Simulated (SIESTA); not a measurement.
## A self-consistent single point of TiPbO3 (P4mm, 5 atoms in the cell) with SIESTA

Computed with GGA PBE, numerical atomic orbitals DZP, PseudoDojo PBE standard norm-conserving potentials (rewritten from UPF to PSML) run with SIESTA 5.4.2.

Input:

```
# files in the folder: Ti.psml Pb.psml O.psml (PseudoDojo PBE standard)
SystemName  TiPbO3
SystemLabel siesta

NumberOfAtoms                5
NumberOfSpecies              3
%block ChemicalSpeciesLabel
  1 22 Ti
  2 82 Pb
  3 8 O
%endblock ChemicalSpeciesLabel
LatticeConstant              1.0 Ang
%block LatticeVectors
     3.819805000    0.000000000    0.000000000
     0.000000000    3.819805000    0.000000000
     0.000000000    0.000000000    4.219887000
%endblock LatticeVectors
AtomicCoordinatesFormat      Ang
%block AtomicCoordinatesAndAtomicSpecies
     1.909902500    1.909902500    2.458126376  1
     0.000000000    0.000000000    0.521535834  2
     0.000000000    1.909902500    2.085299360  3
     1.909902500    0.000000000    2.085299360  3
     1.909902500    1.909902500    4.202079077  3
%endblock AtomicCoordinatesAndAtomicSpecies

XC.functional                GGA
XC.authors                   PBE
PAO.BasisSize                DZP
PAO.EnergyShift              0.01 Ry
MeshCutoff                   400 Ry
%block kgrid.MonkhorstPack
    7   0   0  0.0
    0   7   0  0.0
    0   0   6  0.0
%endblock kgrid.MonkhorstPack
OccupationFunction           FD
ElectronicTemperature        10 K

MaxSCFIterations             150
SCF.Mixer.Method             Pulay
SCF.Mixer.Weight             0.1
SCF.Mixer.History            8
SCF.DM.Tolerance             1.0E-04
Diag.ParallelOverK           true
WriteForces                  true
Charge.Mulliken              end
```

Log, with long lists cut:

```
reinit: Reading from file input.fdf

reinit: System Name: TiPbO3
reinit: System Label: siesta

coor:   Atomic-coordinates input format  =     Cartesian coordinates
coor:                                          (in Angstroms)

siesta: Atomic coordinates (Bohr) and species
siesta:      3.60919   3.60919   4.64519  1        1
siesta:      0.00000   0.00000   0.98556  2        2
siesta:      0.00000   3.60919   3.94064  3        3
siesta:      3.60919   0.00000   3.94064  3        4
siesta:      3.60919   3.60919   7.94078  3        5

siesta: System type = bulk

initatomlists: Number of atoms, orbitals, and projectors:      5    76    83

siesta: ******************** Simulation parameters ****************************
redata: Spin configuration                          = none
redata: Time-Reversal Symmetry                      = T
redata: Number of Atomic Species                    =        3
redata: Mesh Cutoff                                 =   400.0000 Ry
redata: Net charge of the system                    =     0.0000 |e|
redata: Min. number of SCF Iter                     =        0
redata: Max. number of SCF Iter                     =      150
redata: SCF convergence failure will abort job
redata: SCF mix quantity                            = Hamiltonian
redata: Mix DM or H after convergence               =   F
redata: Recompute H after scf cycle                 =   F
redata: Mix DM in first SCF step                    =   T
redata: No kicks to SCF
redata: DM Mixing Weight for Kicks                  =     0.5000
redata: Require Harris convergence for SCF          =   F
redata: Harris energy tolerance for SCF             =     0.000100 eV
redata: Require DM convergence for SCF              =   T
redata: DM tolerance for SCF                        =     0.000100
redata: Require EDM convergence for SCF             =   F
redata: EDM tolerance for SCF                       =     0.001000 eV
   [... lines left out ...]
diag: Parallel distribution                         =     1 x     1
diag: Used triangular part                          = Lower
diag: Absolute tolerance                            =  0.100E-15
diag: Orthogonalization factor                      =  0.100E-05
diag: Memory factor                                 =  1.0000

superc: Internal auxiliary supercell:     5 x     5 x     5  =     125
superc: Number of atoms, orbitals, and projectors:    625   9500  10375

                        Single-point calculation

superc: Internal auxiliary supercell:     5 x     5 x     5  =     125
superc: Number of atoms, orbitals, and projectors:    625   9500  10375

outcell: Unit cell vectors (Ang):
        3.819805    0.000000    0.000000
        0.000000    3.819805    0.000000
        0.000000    0.000000    4.219887

outcell: Cell vector modules (Ang)   :    3.819805    3.819805    4.219887
outcell: Cell angles (23,13,12) (deg):     90.0000     90.0000     90.0000
outcell: Cell volume (Ang**3)        :     61.5720
new_DM -- step:     1
Initializing Density Matrix...

Attempting to read DM from file... Failed...
DM filled with atomic data:

InitMesh: MESH = 48 x 48 x 54 = 124416
InitMesh: Mesh cutoff (required, used) =   400.000   436.417 Ry

stepf: Fermi-Dirac step function
        iscf     Eharris(eV)        E_KS(eV)     FreeEng(eV)     dDmax    Ef(eV) dHmax(eV)
   scf:    1    -4833.217614    -4857.378082    -4857.378082  1.771649 -2.946758 12.404076
   scf:    2    -4868.892017    -4863.558073    -4863.558073  0.062438 -4.113336  8.560402
   scf:    3    -4865.665263    -4868.331666    -4868.331666  0.153203 -5.088502  3.699518
   scf:    4    -4868.207764    -4868.270232    -4868.270232  0.002030 -5.110981  3.853712
   scf:    5    -4869.497918    -4869.115257    -4869.115257  0.046303 -5.140399  1.102480
   scf:    6    -4869.187559    -4869.158666    -4869.158666  0.047654 -4.129745  0.309134
   [... 4 lines left out ...]
   scf:   11    -4869.170162    -4869.170268    -4869.170268  0.000699 -4.130203  0.025199
   scf:   12    -4869.170313    -4869.170309    -4869.170309  0.000415 -4.133727  0.002659
   scf:   13    -4869.170309    -4869.170309    -4869.170309  0.000010 -4.133603  0.002196
   scf:   14    -4869.170309    -4869.170309    -4869.170309  0.000099 -4.132474  0.001734
   scf:   15    -4869.170309    -4869.170309    -4869.170309  0.000033 -4.132907  0.000088
SCF Convergence by DM+H criterion
max |DM_out - DM_in|         :     0.0000330993
max |H_out - H_in|      (eV) :     0.0000877830
SCF cycle converged after 15 iterations

Using DM_out to compute the final energy and forces

siesta: E_KS(eV) =            -4869.1703

siesta: E_KS - E_eggbox =     -4869.1703

siesta: Atomic forces (eV/Ang):
     1    0.000000    0.000000   -0.172440
     2   -0.000000    0.000000   -0.517268
     3   -0.000000    0.000000   -0.046051
     4    0.000000   -0.000000   -0.046051
     5   -0.000000    0.000000    0.772304
   Tot   -0.000000    0.000000   -0.009507
   Max    0.772304
   Res    0.244676    sqrt( Sum f_i^2 / 3N )
   Max    0.772304    constrained

Stress tensor Voigt[x,y,z,yz,xz,xy] (kbar):     -120.90     -120.90     -106.12       -0.00        0.00       -0.00
(Free)E + p*V (eV/cell)    -4864.7135
Target enthalpy (eV/cell)    -4869.1703

siesta: Program's energy decomposition (eV):
siesta: Ebs     =      -892.511709
siesta: Eions   =      6600.295422
siesta: Ena     =       799.292559
siesta: Ekin    =      2482.097807
siesta: Enl     =      -469.041725
siesta: Eso     =         0.000000
siesta: Edftu   =         0.000000
siesta: DEna    =        28.039047
siesta: DUscf   =         2.371249
siesta: DUext   =         0.000000
siesta: Ex      =     -1039.471014
siesta: Ec      =       -72.162809
siesta: Exc     =     -1111.633823
siesta: Eharris =     -4869.170309
siesta: Etot    =     -4869.170309
siesta: FreeEng =     -4869.170309

siesta: Atomic forces (eV/Ang):
siesta:      1    0.000000    0.000000   -0.172440
siesta:      2   -0.000000    0.000000   -0.517268
siesta:      3   -0.000000    0.000000   -0.046051
siesta:      4    0.000000   -0.000000   -0.046051
siesta:      5   -0.000000    0.000000    0.772304
siesta: ----------------------------------------
siesta:    Tot   -0.000000    0.000000   -0.009507

siesta: Stress tensor (static) (eV/Ang**3):
siesta:    -0.075460   -0.000000    0.000000
siesta:    -0.000000   -0.075460   -0.000000
siesta:     0.000000   -0.000000   -0.066234

siesta: Cell volume =         61.571992 Ang**3

siesta: Pressure (static):
   [... lines left out ...]
siesta:         115.97236875         95.31889145  kBar
   [... lines left out ...]
   1 10.949   1.892   0.312   0.084   1.966   1.956   1.966   0.272   0.195
              0.272   0.270   0.310   0.427   0.310   0.371   0.017   0.049

              0.119   0.049   0.113

Species: Pb
Atom  Qatom  Qorb
               6s      6s      6py     6pz     6px     6py     6pz     6px
               5dxy    5dyz    5dz2    5dxz    5dx2-y2 6dxy    6dyz    6dz2
               6dxz    6dx2-y2
   2 13.571   1.818   0.060   0.351   0.308   0.351   0.036   0.082   0.036
              1.994   1.992   1.997   1.992   1.989   0.154   0.113   0.098

              0.113   0.085

Species: O
Atom  Qatom  Qorb
               2s      2s      2py     2pz     2px     2py     2pz     2px
               3Pdxy   3Pdyz   3Pdz2   3Pdxz   3Pdx2-y2
   3  6.539   1.730   0.026   1.765   1.704   1.610  -0.163  -0.108  -0.057
              0.007   0.006   0.005   0.005   0.009
   4  6.539   1.730   0.026   1.610   1.704   1.765  -0.057  -0.108  -0.163
              0.007   0.005   0.005   0.006   0.009
   5  6.402   1.702   0.059   1.622   1.462   1.622  -0.070   0.051  -0.070
              0.004   0.007   0.003   0.007   0.002

mulliken: Qtot =       44.000

Mulliken Atomic Populations:
Atom #   charge [q] valence [e]  Species
     1     1.051144   10.948856  Ti
     2     0.428994   13.571006  Pb
     3    -0.538842    6.538842  O
     4    -0.538842    6.538842  O
     5    -0.402453    6.402453  O
 Total     0.000000
```

The run converged in 15 iterations.

The starting cell comes from a database of computed structures (which also holds hypothetical and non-ambient phases and stackings), without a prior relaxation at this level. Its lattice was rescaled by a random factor within 2.5 % of one. Values carry the incompleteness of an atom-centred basis. With a pressure of about 12 GPa the cell is away from its equilibrium volume at this level.

Cost on one core of a shared machine: roughly 60 s.
